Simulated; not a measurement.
Evanescent states of PbS (rock salt, the ambient phase, 8 atoms a cell, 26.1 Å³ an atom) along the normal of (001)

All values below come from r2SCAN (plane waves, PAW).

The gap is the functional's own, uncorrected, and κ follows it; spin-orbit coupling is left out.

Energies count from the valence-band top; κ is the least over a 8×4 mesh across the current. In the gap it is found equally at Γ and at the zone-edge point (1/2, 0): the cell is doubled in the plane, which folds one of two equivalent valleys onto Γ.

| E (eV) | κ (1/Å) |
|---|---|
| 0.03 | 0.029 |
| 0.07 | 0.049 |
| 0.12 | 0.060 |
| 0.17 | (withheld) |
| 0.23 | (withheld) |
| 0.28 | (withheld) |
| 0.33 | (withheld) |
| 0.38 | (withheld) |
| 0.42 | (withheld) |
| 0.47 | 0.066 |
| 0.53 | 0.056 |
| 0.57 | 0.040 |

What belongs in the gaps?


- 0.17, κ (1/Å): 0.067
- 0.23, κ (1/Å): 0.072
- 0.28, κ (1/Å): 0.074
- 0.33, κ (1/Å): 0.075
- 0.38, κ (1/Å): 0.074
- 0.42, κ (1/Å): 0.071
